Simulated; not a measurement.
Consider TiB2 (space group P6/mmm, No. 191; a = 2.994 Å, c = 3.160 Å). Axes: x lies along a and z along c of the hexagonal cell.

Level of theory: LDA, no SOC.

For the base:

Shortest interatomic distance: 3.266 bohr
Pressure: 0.0 GPa

One thing is altered: biaxial strain +2.50 %, plane normal [001], relaxed out of plane (Cartesian); in-plane vectors clamped, the third vector and the atoms free.

Task: What happens to the shortest interatomic distance and pressure?

Result: The shortest interatomic distance grows by 0.082 bohr to 3.348 bohr; the pressure (mean of the normal stresses, compression positive) goes from zero to -11.0 GPa.

Both cells are metallic and were solved on a 13 × 13 × 10 k-mesh with 0.05 eV Fermi-Dirac smearing. No phonon test of stability was made. The final runs are not spin-polarised.
